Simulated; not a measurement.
A structure of ZrSe2 on ZrSe2 on ZrSe2 (ZrSe2 octahedral (1T); facing Se atop Se, which symmetry holds and which is mostly a maximum against sliding) off equilibrium:

```
CELL_PARAMETERS angstrom
      3.75505     0.00000     0.00000
     -1.87752     3.25197     0.00000
      0.00000     0.00000    33.68000
ATOMIC_POSITIONS crystal
  Se 0.66667 0.33333 0.26722
  Zr 0.00000 0.00000 0.31413
  Se 0.33333 0.66667 0.36105
  Se 0.33333 0.66667 0.45309
  Zr 0.00000 0.00000 0.50000
  Se 0.66667 0.33333 0.54691
  Se 0.66667 0.33333 0.63895
  Zr 0.00000 0.00000 0.68587
  Se 0.33333 0.66667 0.73278
```

These are PBE+D3(BJ) (plane waves to 420 eV, PAW) values and carry that method's errors. No spin–orbit coupling. Its k-point mesh 9×9×1, Fermi–Dirac width 0.01 eV. A dipole correction is on.

**Question.** What forces act on the atoms (eV/Å, in the order given)?

**Answer.** 
```json
[
 {"atom": "Se1", "Fx": "0.000", "Fy": "0.000", "Fz": "-0.154"},
 {"atom": "Zr2", "Fx": "0.000", "Fy": "0.000", "Fz": "0.069"},
 {"atom": "Se3", "Fx": "0.000", "Fy": "0.000", "Fz": "-0.215"},
 {"atom": "Se4", "Fx": "0.000", "Fy": "0.000", "Fz": "0.209"},
 {"atom": "Zr5", "Fx": "0.000", "Fy": "0.000", "Fz": "0.000"},
 {"atom": "Se6", "Fx": "0.000", "Fy": "0.000", "Fz": "-0.209"},
 {"atom": "Se7", "Fx": "0.000", "Fy": "0.000", "Fz": "0.215"},
 {"atom": "Zr8", "Fx": "0.000", "Fy": "0.000", "Fz": "-0.069"},
 {"atom": "Se9", "Fx": "0.000", "Fy": "0.000", "Fz": "0.154"}
]
```
